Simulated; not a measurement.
## The (10-11) surface of WC-type MoN in its 1x1 cell (cut with top plane N, bottom plane Mo), outermost plane spacing 0.31 Å in the ideal cut

Calculation: PBE (plane waves to 420 eV, PAW).

Model: 12-atom slab, Mo6N6, 9.7 Å thick at the start (thin: gaps and levels are the slab's own), 14x10x1 mesh, Fermi-Dirac 0.1 eV, dipole correction, all atoms relaxed; held to the part of the start's symmetry that mesh and held atoms allow; no spin, no spin-orbit, no U.

```yaml
surface energy (mean of two unlike faces): 1.62 J/m²
surface energy before relaxation (mean of two unlike faces): 1.88 J/m²
work_function_of_the_top_face: 4.31 eV
energy_released_by_relaxation: 0.36 eV
cost: about 12 core-minutes (a rough figure)
```
